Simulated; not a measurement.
The parent structure is GaN in the zinc blende structure (space group F-43m, No. 216; a = 4.498 Å).

Structures relaxed with r2SCAN, no spin-orbit coupling.

Base:

Simulated powder pattern, Mo Kα, λ = 0.71073 Å (kinematic, ideal powder, no thermal factors, no anomalous dispersion; the 14 strongest lines at most, above 2 %, up to 2θ = 40°):

| 2θ (°) | I/Imax (%) | hkl |
|---|---|---|
| 15.73 | 100 | (111) |
| 18.18 | 34 | (200) |
| 25.83 | 48 | (220) |
| 30.38 | 44 | (311) |
| 31.77 | 9.3 | (222) |
| 36.85 | 6.9 | (400) |

Modification: every lattice vector is shortened by 1.50 %, atoms relaxed at fixed cell.

How do the reflections move or split?


Simulated powder pattern, Mo Kα, λ = 0.71073 Å (kinematic, ideal powder, no thermal factors, no anomalous dispersion; the 14 strongest lines at most, above 2 %, up to 2θ = 40°):

| 2θ (°) | I/Imax (%) | hkl |
|---|---|---|
| 15.97 | 100 | (111) |
| 18.46 | 34 | (200) |
| 26.23 | 47 | (220) |
| 30.86 | 43 | (311) |
| 32.26 | 9.1 | (222) |
| 37.43 | 6.8 | (400) |

The indices refer to the base's conventional cell; one index is shown for lines that coincide.

The modified cell carries an imposed strain; the base is fully relaxed. No phonon test of stability was made. This is not the structure that GaN has at room temperature and ambient pressure.
